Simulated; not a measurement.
Surface: Si(100) 2x1 dimer surface, one row of 4 dimers, 5 layers, bottom layer H-capped and fixed, every top atom capped by H; cell 7.7 x 15.3 Å; H removed to leave two bare dimers; about 5 Å thick over the host's atoms, 24 atoms held; the lower dihydride is canted and the layers over it are shifted sideways by a few tenths of an Å, alike in all states. Level of theory: PBE-D3(BJ) (plane waves to 420 eV, PAW). k mesh 2 x 1 x 1. The slab states were run without spin polarisation. Slab thickness, cell and mesh are as stated and are not converged limits. Energies are static: no zero-point or thermal part. Each state was relaxed from one prepared geometry.

One TMA a cell is brought to Si(100)-2x1:H with two bare dimers. Relaxed result near the molecule:

```
atom    x (Å)  y (Å)   z (Å)
------  -----  -----  ------
Si(1)   9.398  4.462   7.642
Si(3)   4.150  4.466   7.683
H(28)   4.612  0.583   8.991
H(29)   8.818  0.632   9.004
Si(32)  4.246  8.297   7.806
Al(b0)  5.041  4.427   9.988
C(b1)   5.071  6.100  11.011
H(b2)   5.253  6.978  10.374
H(b3)   4.090  6.264  11.488
H(b4)   5.823  6.076  11.813
C(b5)   5.593  2.721  10.788
H(b6)   4.716  2.109  11.050
H(b7)   6.197  2.115  10.097
H(b8)   6.174  2.881  11.708
C(b9)   8.555  4.527   9.348
H(b10)  8.677  3.591   9.908
H(b11)  7.478  4.694   9.176
H(b12)  8.929  5.366   9.950
```

Problem. What is the energy change on arrival against the free TMA and the slab before, and how much of it is dispersion?

Solution. -2.82 eV (negative: bound); the D3 term gives -0.34 eV of it. Bonds to the surface: Si(1)-C(b9) 1.90 Å, Si(3)-Al(b0) 2.47 Å. The state was set up as a dissociated one, so it doesn't show whether TMA splits without a barrier. In the relaxed result the Al(b0)-C(b9) bond is broken, leaving a methyl group on one Si and Al(CH3)2 on another, so this is the energy of dissociative adsorption, not of an intact TMA.

Here TMA is trimethylaluminium monomer, Al(CH3)3.
